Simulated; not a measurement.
A self-consistent single point of AgGaS₂ (I-42d, 8 atoms in the cell) with the unnamed code

Method of the run: PBE (plane waves, PAW; the unnamed code).

Input as run:

Unnamed-code input:
```yaml
# AgGaS2
crystal:
  lattice:
    - [-2.94364800, 2.94364800, 5.26381500]
    - [2.94364800, -2.94364800, 5.26381500]
    - [2.94364800, 2.94364800, -5.26381500]
  atoms:
    - { symbol: Ga, position_ang: [0.00000000, 0.00000000, 5.26381500] }
    - { symbol: Ga, position_ang: [2.94364800, 0.00000000, 2.63190750] }
    - { symbol: Ag, position_ang: [0.00000000, 0.00000000, 0.00000000] }
    - { symbol: Ag, position_ang: [-0.00000000, 2.94364800, 2.63190750] }
    - { symbol: S, position_ang: [1.23633216, 1.47182400, 6.57976875] }
    - { symbol: S, position_ang: [1.47182400, -1.23633216, 3.94786125] }
    - { symbol: S, position_ang: [1.70731584, 1.47182400, 1.31595375] }
    - { symbol: S, position_ang: [1.47182400, 4.17998016, -1.31595375] }
kpoints:
  mp_grid: { grid: [4, 4, 4] }
hamiltonian:
  xc: pbe
  pseudopotentials: { kind: paw }
scf:
  occupations: { method: fermi_dirac, width: 0.02 }
output:
  forces: true
  eigenvalues: true
  stress: true
```

Output (repeated stretches shortened):

```
WARN basis.ecutwfc = 420 eV, the default
WARN dft: RAYON_NUM_THREADS=1 ignored (pool sized by the plan → 1); use --threads N
Pseudopotentials: kind: paw
Pseudopotential: Ga, paw, valence charge 13
Pseudopotential: Ag, paw, valence charge 19
Pseudopotential: S, paw, valence charge 6
Crystal: 8 atoms, lattice volume = 182.445 Å³
Basis set: ecut = 420 eV, 3537 PW (Γ), exchange–correlation on 90×90×90 points (8 copies of the dense FFT grid, shifted against one another)
Bands: 53, of which v1, the nominal top of the filled ones, is band 44 counted from 1 (43 counted from 0)
Symmetry: 8 space group operations
Space group: I-42d (ITA 122), of the structure as read, at distance tolerance 5.7e-5 Å
k-points: 13 of 64 (time reversal used)
Initial density: superposition of atomic densities (neutral atoms: chi_scale 0, normalization atom), corrected by the library's trained network
Initial wavefunctions: pseudopotential atomic-orbital guess
Eigensolver: davidson
Functional: x = pbe(κ = 0.804, μ = 0.2195149727645171), c = pbe(β = 0.06672455060314922)
SCF iter   1: F=—  HF=-26359.485461 eV  |F-HF|=—  |Δ(HF+E_count)|=         —  Δρ=6.01e-4  dr2=2.81e-4  ethr=1.77e-3  ⟨swp⟩=6.5  Hψ=2483  notcnv=0
all-band conjugate gradients solve this SCF's bands
preconditioner: auto → Resta (q_TF=auto, 2.416 Å⁻¹)
SCF iter   2: F=—  HF=-26359.488241 eV  |F-HF|=—  |Δ(HF+E_count)|=   2.78e-3  Δρ=3.46e-4  dr2=9.10e-5  ethr=3.19e-7  ⟨swp⟩=2.8  Hψ=1563  notcnv=0  defer=30
SCF iter   3: F=—  HF=-26359.488540 eV  |F-HF|=—  |Δ(HF+E_count)|=   2.99e-4  Δρ=1.41e-4  dr2=1.41e-5  ethr=1.03e-7  ⟨swp⟩=2.0  Hψ=927  notcnv=0  defer=30
SCF iter   4: F=—  HF=-26359.488591 eV  |F-HF|=—  |Δ(HF+E_count)|=   5.12e-5  Δρ=4.89e-5  dr2=3.17e-6  ethr=1.60e-8  ⟨swp⟩=2.2  Hψ=1027  notcnv=0  defer=30
SCF iter   5: F=—  HF=-26359.488593 eV  |F-HF|=—  |Δ(HF+E_count)|=   1.77e-6  Δρ=9.67e-6  dr2=1.64e-7  ethr=3.60e-9  ⟨swp⟩=2.0  Hψ=1187  notcnv=0  defer=30
SCF iter   6: F=-26359.488593 eV  HF=-26359.488593 eV  |F-HF|=1.95e-8  |Δ(HF+E_count)|=   2.59e-7  Δρ=2.74e-6  dr2=1.63e-8  ethr=1.14e-10  ⟨swp⟩=9.0  Hψ=2670  notcnv=0
SCF 1 converged in 6 iterations: F = -26359.488593 eV  dr2 = 1.63e-8
SCF converged after 6 iterations
Free energy (F): -26359.488593 eV
Harris-Foulkes:  -26359.488593 eV  (|F-HF|=1.95e-8)
Internal energy: -26359.488593 eV  (E = F + TS)
E sigma→0 (E₀):  -26359.488593 eV
Fermi energy:    6.868328 eV
--- Per-component energies (eV) ---
  E_band       = -957.721520
  E_kinetic    = 1709.058348
  E_local      = -11571.150936  (includes V_loc(G=0)·N_el)
  E_nonlocal   = 1131.863884
  E_hartree    = 5190.570381
  E_xc         = -890.560106
  E_vxc        = -927.879583  (∫ρ·V_xc dr)
  E_paw        = -14192.439814  (= ΣΔE_a)
  E_vpaw       = -1680.754462  (= ΣTr[D̂ρ^β])
  E_aug_tail   = 0.000390  (compensation charges beyond the density's cutoff)
  E_ewald      = -7736.830739
  E_smearing   = -0.000000  (= −TS)
  E_closure    = 0.000000  (closes the sum)
  Σ components = -26359.488593   (vs F -26359.488593, Δ=0.00e0)
--- Forces (eV/Å), atoms counted from 1 ---
  atom   1  Ga     0.00000000    -0.00000000     0.00000000
  atom   2  Ga     0.00000000     0.00000000     0.00000000
  atom   3  Ag     0.00000000     0.00000000     0.00000000
  atom   4  Ag     0.00000000    -0.00000000     0.00000000
  atom   5  S      0.07441283     0.00000000     0.00000000
  atom   6  S     -0.00000000    -0.07441283     0.00000000
  atom   7  S     -0.07441283     0.00000000     0.00000000
  atom   8  S     -0.00000000     0.07441283     0.00000000
  max |Σ_I F_I| component: 1.39e-17 eV/Å
--- Stress (GPa, compression-positive) ---
       -1.884839       0.000000       0.000000
        0.000000      -1.884839       0.000000
        0.000000       0.000000      -1.165897
  P = ⅓ Tr σ = -1.6452 GPa (-16.452 kbar)
  The stress holds the Pulay correction. Without it, at fixed plane waves, as pw.x and ABINIT print it: P = -1.6788 GPa
--- Band table (eV; the first three rows and the last of 13) ---
  k-point 0: bands = ["-83.7559", "-83.7558", "-47.2908", "-47.2897", "-47.2571", "-47.2571", "-47.2565", "-47.2565", "-8.3956", "-8.3907", "-8.3907", "-8.2384", "-8.2228", "-8.2228", "-8.1663", "-8.1592", "-8.1529", "-8.1428", "-6.9702", "-5.4474", [...]
  k-point 1: bands = ["-83.7559", "-83.7558", "-47.2906", "-47.2899", "-47.2571", "-47.2571", "-47.2566", "-47.2566", "-8.3974", "-8.3950", "-8.3726", "-8.2590", "-8.2359", "-8.2258", "-8.1628", "-8.1566", "-8.1537", "-8.1449", "-6.7129", "-5.6809", [...]
  k-point 2: bands = ["-83.7559", "-83.7559", "-47.2902", "-47.2902", "-47.2568", "-47.2568", "-47.2568", "-47.2568", "-8.3989", "-8.3989", "-8.3232", "-8.3232", "-8.2314", "-8.2314", "-8.1570", "-8.1570", "-8.1506", "-8.1506", "-6.1681", "-6.1681", [...]
  k-point 12: bands = ["-83.7559", "-83.7559", "-47.2902", "-47.2902", "-47.2573", "-47.2573", "-47.2564", "-47.2564", "-8.3938", "-8.3938", "-8.3333", "-8.3333", "-8.2155", "-8.2155", "-8.1653", "-8.1653", "-8.1464", "-8.1464", "-6.2576", [...]
```

The run converged in 6 iterations.

The starting cell has typed, rounded lattice constants, without a prior relaxation at this level. Its lattice was rescaled by a random factor within 2.5 % of one. The unnamed code's pressure includes its estimate of the finite-basis (Pulay) stress.
